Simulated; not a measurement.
Input and output of a self-consistent single point for Y₂O₃ (Ia-3, 40 atoms in the cell) (unnamed code).

Level of theory: LDA (PW92) with spin-orbit coupling, PAW files made with PBE (plane waves; the unnamed code).

```
CELL_PARAMETERS angstrom
     -5.31140     5.31140     5.31140
      5.31140    -5.31140     5.31140
      5.31140     5.31140    -5.31140
ATOMIC_POSITIONS crystal
  Y  0.50000 0.50000 0.50000
  Y  0.50000 0.00000 0.00000
  Y  0.00000 0.00000 0.50000
  Y  0.00000 0.50000 0.00000
  Y  0.25000 0.71650 0.46650
  Y  0.75000 0.78350 0.03350
  Y  0.46650 0.25000 0.71650
  Y  0.03350 0.75000 0.78350
  Y  0.71650 0.46650 0.25000
  Y  0.78350 0.03350 0.75000
  Y  0.75000 0.28350 0.53350
  Y  0.25000 0.21650 0.96650
  Y  0.53350 0.75000 0.28350
  Y  0.96650 0.25000 0.21650
  Y  0.28350 0.53350 0.75000
  Y  0.21650 0.96650 0.25000
  O  0.53610 0.77370 0.54340
  O  0.73030 0.99270 0.95660
  O  0.76970 0.72630 0.26240
  O  0.96390 0.50730 0.23760
  O  0.54340 0.53610 0.77370
  O  0.95660 0.73030 0.99270
  O  0.26240 0.76970 0.72630
  O  0.23760 0.96390 0.50730
  O  0.77370 0.54340 0.53610
  O  0.99270 0.95660 0.73030
  O  0.72630 0.26240 0.76970
  O  0.50730 0.23760 0.96390
  O  0.46390 0.22630 0.45660
  O  0.26970 0.00730 0.04340
  O  0.23030 0.27370 0.73760
  O  0.03610 0.49270 0.76240
  O  0.45660 0.46390 0.22630
  O  0.04340 0.26970 0.00730
  O  0.73760 0.23030 0.27370
  O  0.76240 0.03610 0.49270
  O  0.22630 0.45660 0.46390
  O  0.00730 0.04340 0.26970
  O  0.27370 0.73760 0.23030
  O  0.49270 0.76240 0.03610
```

Reference input (self-consistent single point, DFT, PBE, plane waves, PAW files): kpoints.mp_grid.grid = 3 3 3; hamiltonian.xc = pbe; hamiltonian.pseudopotentials = {kind: paw} (the program's default PAW files); scf.occupations.method = cold; scf.occupations.width = 0.1 eV. This run's input differs from it in these lines:

Unnamed-code input:
```diff
@@ -49,4 +49,7 @@
 hamiltonian:
-  xc: pbe
-  pseudopotentials: { paw: { folder: ./paw }, kind: paw }
+  xc: lda
+  pseudopotentials: { paw: { folder: ./paw }, kind: paw_fr }
+magnetization:
+  noncollinear: true
+  spin_orbit: true
 scf:
```

Output, abridged:

```
SCF iter   1: F=—  HF=-73356.975730 eV  |F-HF|=—  |Δ(HF+E_count)|=         —  Δρ=4.86e-2  dr2=1.63e1  dr2_m=0.00e0 (ungated)  ethr=1.00e-1  |M|=0.00e0 ∫|m|=0.00e0 μB  |m|>n=0.0e0 m-floor=0.0e0 τ_xc=0.0e0  β_m=0.30  ⟨swp⟩=6.8  Hψ=7380  notcnv=0
all-band conjugate gradients don't solve this SCF's bands from here on, since memory is short
preconditioner: auto → Resta (q_TF=auto, 2.457 Å⁻¹)
   [... lines left out ...]
SCF iter  10: F=—  HF=-73353.503275 eV  |F-HF|=—  |Δ(HF+E_count)|=   4.50e-7  S|Δr|=    0.00e0  Δρ=5.91e-6  dr2=2.05e-7  dr2_m=0.00e0 (ungated)  ethr=4.35e-10  |M|=0.00e0 ∫|m|=0.00e0 μB  |m|>n=0.0e0 m-floor=0.0e0 τ_xc=0.0e0  β_m=0.98  ⟨swp⟩=3.5  [...]
SCF iter  11: F=-73353.503275 eV  HF=-73353.503275 eV  |F-HF|=5.24e-10  |Δ(HF+E_count)|=   5.64e-8  S|Δr|=    0.00e0  Δρ=5.36e-7  dr2=1.30e-9  dr2_m=0.00e0 (ungated)  ethr=6.41e-11  |M|=0.00e0 ∫|m|=0.00e0 μB  |m|>n=0.0e0 m-floor=0.0e0 τ_xc=0.0e0  [...]
SCF 1 converged in 11 iterations: F = -73353.503275 eV  dr2 = 1.30e-9
Stability not checked (fill_not_monotonic)
Magnetization: |M| = 0.0000 μB,  M = (+0.0000, +0.0000, +0.0000) μB
Absolute magnetization: 0.0000 μB (∫|m|)
  site 0: m = (+0.0000, +0.0000, +0.0000) μB, |m| = 0.0000 μB  (R = 0.95 Å)
  site 1: m = (+0.0000, +0.0000, +0.0000) μB, |m| = 0.0000 μB  (R = 0.95 Å)
  site 2: m = (+0.0000, +0.0000, +0.0000) μB, |m| = 0.0000 μB  (R = 0.95 Å)
  site 3: m = (+0.0000, +0.0000, +0.0000) μB, |m| = 0.0000 μB  (R = 0.95 Å)
  site 4: m = (+0.0000, +0.0000, +0.0000) μB, |m| = 0.0000 μB  (R = 0.92 Å)
   [... 31 lines left out ...]
   [... lines left out ...]
Free energy (F): -73353.503275 eV
Fermi energy:    9.614999 eV
   [... lines left out ...]
  atom  40  O     -0.10595910    -0.35976605     0.22284570
--- Stress (GPa, compression-positive) ---
       -6.917029      -0.000000      -0.000000
       -0.000000      -6.917029      -0.000000
       -0.000000       0.000000      -6.917029
  P = ⅓ Tr σ = -6.9170 GPa (-69.170 kbar)
  The stress holds the Pulay correction. Without it, at fixed plane waves, as pw.x and ABINIT print it: P = -7.3210 GPa
```

The run converged in 11 iterations. Against the reference run the pressure goes from 1.63 to -6.92 GPa, the largest force goes from 0.402 to 0.436 eV/Å and the gap on the mesh goes from 4.172 to 3.982 eV.

The starting cell was generated: these elements placed on a structure prototype, without a prior relaxation; it need not be a known phase or ordering of this composition. With a pressure of about -7 GPa the cell is away from its equilibrium volume at this level. The unnamed code's pressure includes its estimate of the finite-basis (Pulay) stress.

Cost on one core of a shared machine: roughly 20 min.
